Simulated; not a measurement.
Adsorption energy and surface dipole of H on the unreconstructed (100) surface of rock-salt YN (top plane N + Y), one in a 2x2 cell, started at the site 'top N', worked from the runs' numbers; total energies count from the potentials' own zero.

The numbers are results of r2SCAN, at the PBE geometry (plane waves to 500 eV, PAW), not measurements.

Slab: 33 atoms, 7.3 Å thick at the start under the adsorbate (thin: gaps and levels are the slab's own); k 3x3x1, smearing 0.01 eV, dipole-corrected; single point; on the structure that PBE left; spin-polarised, no spin-orbit, no U, no dispersion correction. The slab shows no gap on its mesh. The starting moment vanished. The program's check for a lower electronic state was not made.

```tsv
quantity	value
slab with the adsorbate	-67984.774 eV
clean slab, same cell and mesh	-67968.763 eV
reference, ½ H2(g)	-15.945 eV
area of the cell	48.14 Å²
shift of the top vacuum level on adsorption	-0.671 eV
```

Question: What is the adsorption energy against this reference?

Answer: E(slab + adsorbate) − E(slab) − E(reference) = -0.07 eV, so in static energy the adsorbate is slightly lower on the surface than in the reference (zero-point motion is left out, and for H it can turn so small a difference), at a coverage of 2.08 a nm².

Question: What dipole does the adsorbate add along the outward normal (Helmholtz relation, ε₀ = 0.005526 e/(V·Å))?

Answer: p = −ε₀·A·ΔV = 0.178 e·Å = 0.86 D; its positive end points to the vacuum, which lowers the vacuum level.
